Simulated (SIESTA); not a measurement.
Input and output of a self-consistent single point for NaI (Fm-3m, 2 atoms in the cell) (SIESTA)

Computed with GGA PBE, numerical atomic orbitals DZP, PseudoDojo PBE standard norm-conserving potentials (rewritten from UPF to PSML) run with SIESTA.

This input was run:

```
# files in the folder: Na.psml I.psml (PseudoDojo PBE standard)
SystemName  NaI
SystemLabel siesta

NumberOfAtoms                2
NumberOfSpecies              2
%block ChemicalSpeciesLabel
  1 11 Na
  2 53 I
%endblock ChemicalSpeciesLabel
LatticeConstant              1.0 Ang
%block LatticeVectors
     0.000000000    3.235000000    3.235000000
     3.235000000    0.000000000    3.235000000
     3.235000000    3.235000000    0.000000000
%endblock LatticeVectors
AtomicCoordinatesFormat      Ang
%block AtomicCoordinatesAndAtomicSpecies
     0.000000000    0.000000000    0.000000000  1
     3.235000000    3.235000000    3.235000000  2
%endblock AtomicCoordinatesAndAtomicSpecies

XC.functional                GGA
XC.authors                   PBE
PAO.BasisSize                DZP
PAO.EnergyShift              0.01 Ry
MeshCutoff                   300 Ry
%block kgrid.MonkhorstPack
    9   0   0  0.0
    0   9   0  0.0
    0   0   9  0.0
%endblock kgrid.MonkhorstPack
OccupationFunction           FD
ElectronicTemperature        50.0 meV

MaxSCFIterations             150
SCF.Mixer.Method             Pulay
SCF.Mixer.Weight             0.1
SCF.Mixer.History            6
SCF.DM.Tolerance             1.0E-04
Diag.ParallelOverK           true
WriteForces                  true
```

The program printed (abridged):

```
reinit: Reading from file input.fdf

reinit: System Name: NaI
reinit: System Label: siesta

coor:   Atomic-coordinates input format  =     Cartesian coordinates
coor:                                          (in Angstroms)

siesta: Atomic coordinates (Bohr) and species
siesta:      0.00000   0.00000   0.00000  1        1
siesta:      6.11326   6.11326   6.11326  2        2

siesta: System type = bulk

initatomlists: Number of atoms, orbitals, and projectors:      2    22    40

siesta: ******************** Simulation parameters ****************************
redata: Spin configuration                          = none
redata: Time-Reversal Symmetry                      = T
redata: Number of Atomic Species                    =        2
redata: Mesh Cutoff                                 =   300.0000 Ry
redata: Net charge of the system                    =     0.0000 |e|
redata: Min. number of SCF Iter                     =        0
redata: Max. number of SCF Iter                     =      150
redata: SCF convergence failure will abort job
redata: SCF mix quantity                            = Hamiltonian
redata: Mix DM or H after convergence               =   F
redata: Recompute H after scf cycle                 =   F
redata: Mix DM in first SCF step                    =   T
redata: No kicks to SCF
redata: DM Mixing Weight for Kicks                  =     0.5000
redata: Require Harris convergence for SCF          =   F
redata: Harris energy tolerance for SCF             =     0.000100 eV
redata: Require DM convergence for SCF              =   T
redata: DM tolerance for SCF                        =     0.000100
redata: Require EDM convergence for SCF             =   F
redata: EDM tolerance for SCF                       =     0.001000 eV
redata: Require H convergence for SCF               =   T
redata: Hamiltonian tolerance for SCF               =     0.001000 eV
redata: Require (free) Energy convergence for SCF   =   F
redata: (free) Energy tolerance for SCF             =     0.000100 eV
redata: Using DFT-D3 dispersion                     =   F
redata: Using Saved Data (generic)                  =   F
redata: Method of Calculation                       = Diagonalization
redata: Electronic Temperature                      =   580.2259 K
redata: Number of TDED substeps                     =        3
redata: Dynamics option                             = Single-point calculation
redata: Save all siesta data in one NC              =   F
redata: ***********************************************************************

%block SCF.Mixers
  Pulay
%endblock SCF.Mixers

%block SCF.Mixer.Pulay
  # Mixing method
  method pulay
  variant stable

  # Mixing options
  weight 0.1000
  weight.linear 0.1000
  history 6
%endblock SCF.Mixer.Pulay

DM_history_depth set to one: no extrapolation allowed by default for geometry relaxation
Size of DM history Fstack: 1
Total number of electrons:    16.000000
Total ionic charge:    16.000000

* ProcessorY, Blocksize:    1  23

* Orbital distribution balance (max,min):    22    22

 Kpoints in:          405 . Kpoints trimmed:          365

siesta: k-grid: Number of k-points = 365
siesta: k-points from Monkhorst-Pack grid
siesta: k-cutoff (effective) =    20.587 Ang
siesta: k-point supercell and displacements
siesta: k-grid:     9     0     0      0.000
siesta: k-grid:     0     9     0      0.000
siesta: k-grid:     0     0     9      0.000

diag: Algorithm                                     = D&C
diag: Parallel over k                               =   F
diag: Use parallel 2D distribution                  =   F
diag: Parallel block-size                           = 23
diag: Parallel distribution                         =     1 x     1
diag: Used triangular part                          = Lower
diag: Absolute tolerance                            =  0.100E-15
diag: Orthogonalization factor                      =  0.100E-05
diag: Memory factor                                 =  1.0000

superc: Internal auxiliary supercell:     7 x     7 x     7  =     343
superc: Number of atoms, orbitals, and projectors:    686   7546  13720

                        Single-point calculation

superc: Internal auxiliary supercell:     7 x     7 x     7  =     343
superc: Number of atoms, orbitals, and projectors:    686   7546  13720

outcell: Unit cell vectors (Ang):
        0.000000    3.235000    3.235000
        3.235000    0.000000    3.235000
        3.235000    3.235000    0.000000

outcell: Cell vector modules (Ang)   :    4.574981    4.574981    4.574981
outcell: Cell angles (23,13,12) (deg):     60.0000     60.0000     60.0000
outcell: Cell volume (Ang**3)        :     67.7100
new_DM -- step:     1
Initializing Density Matrix...

Attempting to read DM from file... Failed...
DM filled with atomic data:

InitMesh: MESH = 40 x 40 x 40 = 64000
InitMesh: Mesh cutoff (required, used) =   300.000   316.909 Ry

stepf: Fermi-Dirac step function

        iscf     Eharris(eV)        E_KS(eV)     FreeEng(eV)     dDmax    Ef(eV) dHmax(eV)
   scf:    1    -1599.482190    -1596.811205    -1596.811205  0.530854 -3.736469  2.861150
   scf:    2    -1596.826736    -1596.819018    -1596.819018  0.007177 -3.901771  2.512401
   scf:    3    -1596.864539    -1596.843894    -1596.843894  0.048769 -3.180989  0.036376
   scf:    4    -1596.843874    -1596.843896    -1596.843896  0.004635 -3.261831  0.116935
   scf:    5    -1596.843825    -1596.843861    -1596.843861  0.000579 -3.275960  0.147623
   scf:    6    -1596.844045    -1596.843962    -1596.843962  0.002822 -3.211742  0.003916
mix: Pulay -- inversion failed, > SVD [rank/size] 3 / 5
   scf:    7    -1596.843962    -1596.843962    -1596.843962  0.000076 -3.209957  0.000086

SCF Convergence by DM+H criterion
max |DM_out - DM_in|         :     0.0000764734
max |H_out - H_in|      (eV) :     0.0000856361
SCF cycle converged after 7 iterations

Using DM_out to compute the final energy and forces

siesta: E_KS(eV) =            -1596.8440

siesta: E_KS - E_eggbox =     -1596.8440

siesta: Atomic forces (eV/Ang):
     1    0.000000   -0.000000    0.000000
     2   -0.000000    0.000000   -0.000000
   Tot    0.000000   -0.000000   -0.000000
   Max    0.000000
   Res    0.000000    sqrt( Sum f_i^2 / 3N )
   Max    0.000000    constrained

Stress tensor Voigt[x,y,z,yz,xz,xy] (kbar):        2.72        2.72        2.72       -0.24       -0.24       -0.24
(Free)E + p*V (eV/cell)    -1596.9589
Target enthalpy (eV/cell)    -1596.8440

siesta: Program's energy decomposition (eV):
siesta: Ebs     =      -357.704717
siesta: Eions   =      2041.089878
siesta: Ena     =       237.302068
siesta: Ekin    =       843.442338
siesta: Enl     =      -348.847558
siesta: Eso     =         0.000000
siesta: Edftu   =         0.000000
siesta: DEna    =         8.445527
siesta: DUscf   =         0.172271
siesta: DUext   =         0.000000
siesta: Ex      =      -275.572080
siesta: Ec      =       -20.696648
siesta: Exc     =      -296.268728
siesta: Eharris =     -1596.843962
siesta: Etot    =     -1596.843962
siesta: FreeEng =     -1596.843962

siesta: Stress tensor (static) (eV/Ang**3):
siesta:     0.001698   -0.000150   -0.000150
siesta:    -0.000150    0.001698   -0.000150
siesta:    -0.000150   -0.000150    0.001698

siesta: Cell volume =         67.710006 Ang**3

siesta: Pressure (static):
siesta:                Solid            Molecule  Units
siesta:          -0.00001849         -0.00001849  Ry/Bohr**3
siesta:          -0.00169773         -0.00169773  eV/Ang**3
siesta:          -2.72005869         -2.72005869  kBar
```

The run converged in 7 iterations.

The starting cell has typed, rounded lattice constants, without a prior relaxation at this level. Values carry the incompleteness of an atom-centred basis.
